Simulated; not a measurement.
# A computed series for SiS2: point defects

Take a 12-atom supercell of SiS$_{2}$ (space group Ibam, No. 72; made of chains) at its relaxed geometry as the base.

```xyz
12
Lattice="-6.0185 0.0000 5.5448 3.0093 -4.6978 2.7724 3.0093 4.6978 2.7724" Properties=species:S:1:pos:R:3 pbc="T T T"
S      1.8381     3.5651     2.7724
S     -1.1711    -1.1327     5.5448
S      1.1711    -1.1327     2.7724
S      1.1711    -1.1327     8.3173
S     -1.1711     1.1327     8.3173
S     -1.1711     1.1327     2.7724
S     -1.8381    -3.5651     8.3173
S      1.1711     1.1327     5.5448
Si     0.0000     0.0000     4.1586
Si     0.0000     0.0000     9.7035
Si     0.0000     0.0000     1.3862
Si     0.0000     0.0000     6.9310
```

One neutral defect a cell, atoms relaxed at fixed cell.

Level of theory: PBEsol, without spin-orbit coupling.

| change | pressure | largest displacement of a host atom from its site in the perfect cell |
|---|---|---|
| perfect supercell | 0.0 GPa | – |
| Si vacancy | -2.1 GPa | 0.42 Å |
| S interstitial (started 2.38 Å from the nearest host atom) | 0.6 GPa | 0.42 Å |
| S vacancy | -1.9 GPa | 0.36 Å |

Perfect SiS$_{2}$ is non-magnetic and was run without spin polarisation. The cell with the Si vacancy ended in a high-spin state with a total moment of 4 μB, on which its row rests; a state of lower spin, with other atomic positions, may exist. The cell is small, so the values are those of an ordered compound at a high defect concentration; dilute-limit values will differ. Starting moments died away, wholly or in part, for S interstitial (started 2.38 Å from the nearest host atom) and S vacancy; another magnetic solution may exist. No dispersion term is included in the PBEsol runs.
